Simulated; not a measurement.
Start of a relaxation of Bi2Te3 on Bi2Te3:

```
CELL_PARAMETERS angstrom
      4.35602     0.00000     0.00000
     -2.17801     3.77243     0.00000
      0.00000     0.00000    35.90000
ATOMIC_POSITIONS crystal
  Te 0.33333 0.66667 0.25070
  Bi 0.66667 0.33333 0.29805
  Te 0.00000 0.00000 0.35376
  Bi 0.33333 0.66667 0.40947
  Te 0.66667 0.33333 0.45682
  Te 0.00000 0.00000 0.54318
  Bi 0.66667 0.33333 0.59053
  Te 0.33333 0.66667 0.64624
  Bi 0.00000 0.00000 0.70195
  Te 0.66667 0.33333 0.74930
```

Method: PBE (plane waves to 420 eV, PAW). Spin–orbit coupling is left out. Its k-point mesh 9×9×1, Fermi–Dirac width 0.01 eV. A dipole correction is on.

Without a dispersion term the force test is met over a range of spacings. Held fixed: the whole cell; free forces relaxed under 0.012 eV/Å.

Q: What does it relax into, and how much energy is released?

A: The energy falls by 0.133 eV, and the end has space group P3m1, which the start had and the run cannot lower; the largest move of an atom within the cell is 0.440 Å (Te10).

```
CELL_PARAMETERS angstrom
      4.35602     0.00000     0.00000
     -2.17801     3.77243     0.00000
      0.00000     0.00000    35.90000
ATOMIC_POSITIONS crystal
  Te 0.33333 0.66667 0.23847
  Bi 0.66667 0.33333 0.28730
  Te 0.00000 0.00000 0.34568
  Bi 0.33333 0.66667 0.40403
  Te 0.66667 0.33333 0.45307
  Te 0.00000 0.00000 0.54690
  Bi 0.66667 0.33333 0.59596
  Te 0.33333 0.66667 0.65433
  Bi 0.00000 0.00000 0.71271
  Te 0.66667 0.33333 0.76155
```
